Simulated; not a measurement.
Input:

```
HgS
1.0
    4.46492     0.03036     0.00000
   -2.20617     3.85155     0.00000
    0.00000     0.00000     9.75823
Hg S
3 3
Cartesian
  3.43459   0.03077   6.50347
 -1.69227   2.96197   3.25369
  0.51652   0.89496   0.00107
  1.99531  -0.00172   1.62668
 -0.99753   1.72574   8.13186
  1.26088   2.15211   4.87881
```

No spin polarisation.

Calculations: PBE (PAW; 420 eV plane waves; no spin-orbit coupling). Settings: 9×9×4 k-points, 0.05 eV Fermi–Dirac smearing.

**Question.** Predict the space group.

**Answer.** P1 (No. 1).

**Question.** What is the computed gap character?

**Answer.** Indirect, X → Γ.

Spin-orbit coupling, missing from the scalar runs, can matter with Hg. The cells carry an imposed strain or load. Stability against distortions was not tested. The cell was made from HgS (space group P3_221, No. 154; made of chains) by this change: tensor shear ε_xy = +0.68 %. No dispersion term is included, though the crystal is made of layers, chains or molecules, so its spacings can come out too wide.
